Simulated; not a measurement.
Step 2 of the relaxation of Ga on the Cu site + Cu vacancy + Cu vacancy in chalcopyrite CuGaSe2, charge 0: positions (Å) and forces (eV/Å). Calculation: PBE, PAW (plane waves to 420 eV). 2×2×2 shifted k-points, no spin polarisation. The relaxation began from host sites, with small random moves.

```
62
Lattice="11.3397 0.0000 0.0000 0.0000 11.3397 0.0000 0.0000 0.0000 11.2672" Properties=species:S:1:pos:R:3:forces:R:3 pbc="T T T"
Ga     0.0758     0.0267     0.0349   -0.1724   -0.1868   -0.1570
Cu     2.7919     2.8184     5.6432   -0.1549    0.0391    0.0278
Ga    -0.0124     0.0914     5.6383    0.0070   -0.0041   -0.0062
Ga     0.1220     2.8455     8.3578   -0.0685   -0.0071   -0.1590
Ga     2.8562    -0.0721     2.8573   -0.0614    0.0806    0.0472
Ga     2.8937     2.8013    -0.0705   -0.0717    0.1675    0.0632
Se     1.3874     1.4768     1.4785    0.1167    0.0602    0.0873
Se     1.3671     4.1613     4.1886    0.0406    0.0747    0.0428
Se     1.4311     4.2896     9.8392   -0.0415    0.0041    0.2191
Se     1.5179     1.3202     7.0918   -0.0860    0.0776    0.0169
Se     4.2122     4.2248     7.0419    0.0002    0.0904   -0.0212
Se     4.1654     1.3320     9.7826    0.0851   -0.0878   -0.0491
Se     4.2263     1.4555     4.2401    0.0946   -0.1021   -0.0839
Se     4.2489     4.2439     1.4158    0.0640   -0.0070    0.0096
Cu    -0.0161     5.6358     0.0409   -0.0353   -0.0952    0.0121
Cu     0.0180     8.4964     2.8257    0.0556   -0.0427    0.0609
Cu     2.8345     5.6647     8.4382    0.0695    0.0379   -0.0060
Cu     2.8600     8.5343     5.6773    0.0705    0.0463    0.0202
Ga     0.0463     5.6375     5.6133   -0.0133    0.0402   -0.0246
Ga    -0.0548     8.4911     8.4314   -0.0200    0.0136   -0.0266
Ga     2.8095     5.6380     2.8996    0.0329   -0.0448   -0.0162
Ga     2.8167     8.5066     0.0289    0.0489   -0.1479    0.0791
Se     1.3903     7.0539     1.4295   -0.0194    0.1314   -0.0770
Se     1.3970     9.8880     4.2726    0.0191   -0.0221   -0.0956
Se     1.4688     9.9819     9.7832   -0.0464    0.0072    0.1022
Se     1.4545     7.1067     7.0551   -0.0381   -0.0501   -0.0122
Se     4.1788     9.9902     7.1029    0.0821   -0.0345   -0.0293
Se     4.2392     7.0757     9.8594    0.0160    0.0109   -0.0425
Se     4.2511     7.1337     4.2420   -0.0036   -0.0124   -0.0272
Se     4.3006     9.9247     1.4027   -0.0137   -0.0440    0.0005
Cu     5.6107     0.0512    -0.0417    0.0148    0.0347   -0.0002
Cu     5.6545     2.8373     2.8328   -0.0139    0.0058   -0.0150
Cu     8.4898     0.0111     8.4279   -0.0254   -0.0791    0.0179
Cu     8.5377     2.8191     5.6075    0.0319   -0.1004   -0.0621
Ga     5.6465    -0.0237     5.6623   -0.0289   -0.0271    0.0254
Ga     5.6189     2.7989     8.4945    0.1353    0.0241   -0.0514
Ga     8.5022     0.1024     2.9103   -0.1206    0.0746    0.1142
Ga     8.4993     2.8861     0.0877   -0.0649    0.1586    0.1300
Se     7.0272     1.4084     1.4150    0.0417   -0.0072   -0.0321
Se     7.0962     4.2152     4.2236   -0.0608    0.0227   -0.0090
Se     7.0913     4.2645     9.8592   -0.0077   -0.0340    0.0299
Se     7.1142     1.4425     7.0366   -0.0043   -0.0085    0.0079
Se     9.8879     4.2413     7.0322    0.1516   -0.0286    0.0925
Se     9.9073     1.4253     9.8475    0.0977   -0.0983   -0.0517
Se    10.0108     1.5193     4.1626   -0.0694    0.0105    0.0323
Se    10.0183     4.1805     1.4839   -0.1079    0.0080   -0.0658
Cu     5.6643     5.6574    -0.0009   -0.0375    0.0027    0.0045
Cu     5.6804     8.5069     2.8211   -0.0403   -0.0259    0.0038
Cu     8.5039     5.6405     8.4428   -0.0169    0.0193   -0.0104
Cu     8.5021     8.4934     5.6332    0.0108    0.0212   -0.0189
Ga     5.6566     5.6562     5.6330    0.0624   -0.0230    0.0209
Ga     5.6419     8.5276     8.3872   -0.0451   -0.0313    0.0000
Ga     8.5353     5.6260     2.7811    0.0251    0.0760   -0.0035
Ga     8.4728     8.4758    -0.0715   -0.1204   -0.0282   -0.0172
Se     7.0524     7.0906     1.4083    0.1127   -0.0052   -0.0067
Se     7.0893     9.8918     4.2202    0.0565    0.0417    0.0140
Se     7.0498     9.9713     9.8497    0.1245   -0.0320   -0.0016
Se     7.1241     7.0725     7.0397   -0.0370    0.0025    0.0348
Se     9.8913     9.9411     7.0200   -0.1061   -0.0259    0.0380
Se     9.9295     7.0097     9.8596    0.0015    0.0769    0.0133
Se     9.9226     7.1060     4.2240   -0.0103   -0.0126   -0.0077
Se     9.9236     9.9110     1.4588    0.0944   -0.0053   -0.1815
```

The cell's energy here lies 0.056 eV above the relaxed end, reached after 6 steps.
